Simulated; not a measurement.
Input and output of a self-consistent single point for zinc-blende InN (not the stable wurtzite phase; R3m with one atom displaced, 2 atoms in the cell) (unnamed code).

Level of theory: LDA (PW92), default PAW files made with PBE (plane waves; the unnamed code).

```xyz
2
Lattice="0.0000 2.4775 2.4775 2.4775 0.0000 2.4775 2.4775 2.4775 0.0000" Properties=species:S:1:pos:R:3 pbc="T T T"
In     0.0289     0.0289     0.0289
N      1.2388     1.2388     1.2388
```

Reference input (self-consistent single point, DFT, LDA (PW92), plane waves, default PAW files made with PBE): basis.ecutwfc = 420 eV; kpoints.mp_grid.grid = 9 9 9; hamiltonian.xc = lda; hamiltonian.pseudopotentials = {kind: paw} (the program's default PAW files); scf.occupations.method = fermi_dirac; scf.occupations.width = 0.02 eV. This run's input differs from it in these lines:

Unnamed-code input:
```diff
@@ -12,3 +12,3 @@
 kpoints:
-  mp_grid: { grid: [9, 9, 9] }
+  mp_grid: { grid: [15, 15, 15] }
 hamiltonian:
@@ -17,3 +17,3 @@
 scf:
-  occupations: { method: fermi_dirac, width: 0.02 }
+  occupations: { method: fermi_dirac, width: 0.3 }
 output:
```

Output (repeated stretches shortened):

```
SCF iter   1: F=—  HF=-5831.047804 eV  |F-HF|=—  |Δ(HF+E_count)|=         —  Δρ=1.66e-2  dr2=8.95e-2  ethr=1.77e-3  ⟨swp⟩=4.1  Hψ=22971  notcnv=0
all-band conjugate gradients solve this SCF's bands
preconditioner: auto → none
SCF iter   2: F=—  HF=-5831.033609 eV  |F-HF|=—  |Δ(HF+E_count)|=   1.42e-2  Δρ=1.04e-2  dr2=4.16e-2  ethr=4.97e-4  ⟨swp⟩=1.0  Hψ=7568  notcnv=0
SCF iter   3: F=—  HF=-5831.022900 eV  |F-HF|=—  |Δ(HF+E_count)|=   1.07e-2  Δρ=2.25e-3  dr2=1.09e-3  ethr=2.31e-4  ⟨swp⟩=1.7  Hψ=5187  notcnv=0
SCF iter   4: F=—  HF=-5831.022451 eV  |F-HF|=—  |Δ(HF+E_count)|=   4.49e-4  Δρ=2.81e-4  dr2=1.15e-5  ethr=6.04e-6  ⟨swp⟩=2.0  Hψ=7349  notcnv=0
SCF iter   5: F=—  HF=-5831.022455 eV  |F-HF|=—  |Δ(HF+E_count)|=   3.23e-6  Δρ=4.46e-5  dr2=4.43e-7  ethr=6.39e-8  ⟨swp⟩=2.8  Hψ=8218  notcnv=0
SCF iter   6: F=-5831.022454 eV  HF=-5831.022455 eV  |F-HF|=2.65e-9  |Δ(HF+E_count)|=   1.28e-7  Δρ=6.69e-6  dr2=7.68e-9  ethr=5.56e-10  ⟨swp⟩=6.4  Hψ=23247  notcnv=0
SCF 1 converged in 6 iterations: F = -5831.022454 eV  dr2 = 7.68e-9
Free energy (F): -5831.022454 eV
Internal energy: -5830.991156 eV  (E = F + TS)
E sigma→0 (E₀):  -5831.006805 eV
Entropy (-TS):   -0.031298 eV (-15.649 meV/atom)
Fermi energy:    10.160467 eV
--- Forces (eV/Å), atoms counted from 1 ---
  atom   1  In    -0.31828897    -0.31828897    -0.31828897
  atom   2  N      0.31825504     0.31825504     0.31825504
--- Stress (GPa, compression-positive) ---
       -0.925543       1.595915       1.595915
        1.595915      -0.925543       1.595915
        1.595915       1.595915      -0.925543
  P = ⅓ Tr σ = -0.9255 GPa (-9.255 kbar)
  The stress holds the Pulay correction. Without it, at fixed plane waves, as pw.x and ABINIT print it: P = -1.3873 GPa
```

The run converged in 6 iterations. Against the reference run the free energy drops by 5.0 meV/atom, the pressure goes from -1.09 to -0.93 GPa and the largest force stays at 0.551 eV/Å.

The starting cell has typed, rounded lattice constants, without a prior relaxation at this level. Its lattice was rescaled by up to half a per cent. One atom was moved a little off its site on purpose. The unnamed code's pressure includes its estimate of the finite-basis (Pulay) stress. The run gives no clean gap (levels at the Fermi energy touch, overlap or are partly filled at this smearing), which alone does not show that the compound is a metal.
